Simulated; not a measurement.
Step 2 of the relaxation of O interstitial started as a split pair with O in monoclinic HfO2, charge 0: positions (Å) and forces (eV/Å). These are PBE, PAW (plane waves to 420 eV) values and carry that method's errors. 2×2×2 shifted k-points, no spin polarisation. The relaxation began from host sites, with small random moves. Other starts of this defect can end lower.

```
97
Lattice="10.3230 0.0000 0.0034 0.0000 10.4240 0.0000 -1.8001 0.0000 10.5525" Properties=species:S:1:pos:R:3:forces:R:3 pbc="T T T"
Hf     1.2550     0.1979     1.0903   -0.1946    0.4257    0.1167
Hf     0.7993     2.4318     3.6599    0.4338    0.4010    0.0989
Hf     3.5196     2.8381     1.5426   -0.1161   -0.3852    0.0774
Hf     3.0538     4.9896     4.1794   -0.1915   -0.0468    0.2345
O      0.0732     1.7772     1.7515   -0.0768    0.1471    0.1335
O      1.4588     3.8596     5.1627   -0.0533    0.2055   -0.1002
O      1.9338     3.9502     2.5164   -0.2707   -0.1479    0.2595
O      2.3755     1.2388     2.7133    0.2057    0.1859    0.2837
O      2.8415     1.3278     0.1530    0.0830    0.1105   -0.3782
O      4.2514     3.4857     3.4570    0.0099    0.0028   -0.1286
O      4.7042     4.3233     0.7993    0.0050   -0.0309    0.0962
Hf     0.3013     0.2441     6.4223    0.9562    0.1400    0.0242
Hf    -0.1012     2.4005     9.0746    0.0784   -0.4841   -0.1692
Hf     2.5675     2.8648     6.8252    0.0109   -0.7208   -0.2220
Hf     2.1300     4.9942     9.4634    0.0454   -0.0465    0.1601
O     -1.3234     0.9151     9.7835   -0.0146   -0.4259    0.0564
O     -0.8895     1.6807     7.2558   -0.2946    0.1107   -0.2031
O      0.5597     3.8816    10.4766    0.0277    0.0566   -0.1786
O      0.9844     3.9405     7.8242   -0.0749    0.1247   -0.1500
O      1.4735     1.2631     8.0345   -0.0036    0.0264    0.1860
O      1.8531     1.3557     5.3627    0.0612    0.0183    0.4214
O      3.3267     3.5050     8.7234   -0.0003    0.0187   -0.0502
O      3.7943     4.3222     6.0843    0.0653    0.0488    0.0146
Hf     1.2371     5.4586     1.1179   -0.0374   -0.1159   -0.1198
Hf     0.7904     7.6171     3.7681   -0.2799   -0.3370   -0.1882
Hf     3.4712     8.0341     1.5511    0.1277   -0.0042    0.0108
Hf     3.0307    10.2189     4.1916   -0.3350   -0.0048    0.0140
O     -0.4065     6.0633     4.4780    0.2758    0.3514    0.1048
O      0.0212     6.9256     1.8379    0.2404   -0.0172    0.0643
O      1.4777     9.0434     5.1815   -0.2770   -0.2427   -0.0552
O      1.8563     9.1231     2.5110    0.1197    0.0521    0.1440
O      2.3784     6.4738     2.7850   -0.0924    0.0946   -0.1405
O      2.8245     6.5626     0.1327   -0.0442   -0.0844    0.0103
O      4.2264     8.7127     3.4434   -0.0703    0.0769    0.0144
O      4.6778     9.5201     0.8046   -0.0004   -0.0014   -0.0180
Hf     0.3188     5.4145     6.3766    0.2596   -0.1462   -0.1172
Hf    -0.1193     7.5875     9.0077    0.1494    0.0333    0.2498
Hf     2.5613     7.9992     6.8284   -0.0003    0.4068   -0.2045
Hf     2.1363    10.1903     9.4576   -0.0069    0.1928   -0.2704
O     -1.3097     6.1000     9.7637    0.0781    0.1384   -0.1715
O     -0.8620     6.9192     7.1161   -0.0991    0.1042   -0.0833
O      0.5599     9.0774    10.4226   -0.2780    0.0251    0.1221
O      1.0005     9.1689     7.8013   -0.3156   -0.1077   -0.0065
O      1.4669     6.4626     8.0485   -0.0344    0.1248   -0.0588
O      1.9352     6.5077     5.4095   -0.1600    0.1588    0.0632
O      3.3282     8.6990     8.7109    0.0970   -0.0740    0.1065
O      3.7191     9.5388     6.0938    0.5174    0.0396    0.0739
Hf     6.3922     0.2030     1.0834    0.2580    0.3054    0.0768
Hf     5.9799     2.3801     3.7478   -0.2069   -0.1368    0.2324
Hf     8.6684     2.8571     1.5106   -0.2713   -0.1711   -0.0234
Hf     8.1863     5.0201     4.1798   -0.0093   -0.4638   -0.0907
O      4.7337     0.9040     4.4990   -0.0783   -0.1253   -0.1665
O      5.2323     1.7104     1.8467   -0.1197    0.0519   -0.0223
O      6.6240     3.8627     5.1647   -0.1077    0.1497    0.0284
O      7.0670     3.9474     2.5346   -0.1338    0.0126   -0.2155
O      7.5589     1.2452     2.7590    0.0816    0.1727    0.2166
O      7.9812     1.3428     0.1325   -0.0193    0.0391   -0.1623
O      9.4136     3.5724     3.3734    0.2059   -0.1464   -0.0067
O      9.8500     4.3398     0.7868   -0.0577    0.1192   -0.0924
Hf     5.4596     0.1902     6.4102    0.0458    0.5651   -0.1932
Hf     5.0526     2.3886     9.0112   -0.1470   -0.3405    0.0618
Hf     7.7218     2.8275     6.8498    0.1659   -0.4715   -0.0109
Hf     7.2936     4.9863     9.4346    0.0206    0.1278    0.3696
O      3.8504     0.8898     9.7464   -0.0573   -0.0508    0.0409
O      4.2681     1.7018     7.1160    0.0079    0.1553    0.1489
O      5.6947     3.8879    10.4034    0.1759   -0.0449    0.2856
O      6.1325     3.9469     7.8045    0.3081   -0.0149   -0.1468
O      6.6275     1.2543     8.0362   -0.1355    0.0423    0.3501
O      7.0264     1.3370     5.4608    0.0174   -0.0407   -0.3576
O      8.4941     3.4787     8.7652   -0.3587    0.3756   -0.2086
O      8.9376     4.2943     6.0866    0.0765    0.0279    0.0769
Hf     6.4143     5.4360     1.1117   -0.0910   -0.0410   -0.0512
Hf     5.9485     7.6091     3.7412   -0.0318   -0.0785   -0.1169
Hf     8.6278     8.0198     1.5310    0.1205    0.1370    0.2481
Hf     8.1731    10.2113     4.1538   -0.3650   -0.6324    0.0611
O      4.7642     6.1028     4.4784    0.0011    0.0193    0.0055
O      5.2020     6.9237     1.8445   -0.0908    0.0406   -0.0056
O      6.5882     9.0990     5.1537    0.1915   -0.0967   -0.1250
O      7.0488     9.1584     2.5010   -0.1475    0.0304    0.1608
O      7.5299     6.4844     2.7702   -0.0702   -0.1013   -0.1498
O      7.9826     6.5436     0.1165    0.0531    0.0175    0.0398
O      9.3008     8.5990     3.4756    0.1144   -0.0546    0.1202
O      9.8165     9.5376     0.8235    0.1856    0.0091    0.0139
Hf     5.5164     5.4348     6.3793   -0.1690    0.0048   -0.1106
Hf     5.0492     7.5795     9.0080   -0.0559    0.1739    0.1088
Hf     7.7579     8.0594     6.8013   -0.3796   -0.2340    0.1990
Hf     7.2989    10.1903     9.4665   -0.1452    0.4443    0.0626
O      3.8502     6.0986     9.7626   -0.0365    0.0897   -0.0815
O      4.2961     6.9118     7.1143    0.0744   -0.0038   -0.0026
O      5.7018     9.0779    10.4186   -0.0550   -0.0694   -0.0024
O      6.1556     9.1525     7.8021    0.0735   -0.1510   -0.1295
O      6.6412     6.4894     8.0334    0.0901   -0.1856   -0.0701
O      7.0857     6.5504     5.3973    0.1487    0.2372    0.1260
O      8.4865     8.7008     8.7262    0.1318   -0.0083   -0.1465
O      8.9378     9.5427     6.0789    0.2166    0.1457   -0.2774
O     -0.7875     1.3452     4.8386   -0.7034    2.0848    1.3626
O     -0.0558     0.4826     4.0101    0.7551   -2.3158   -1.5621
```

The cell's energy here lies 0.53 eV above the relaxed end, reached after 7 steps.
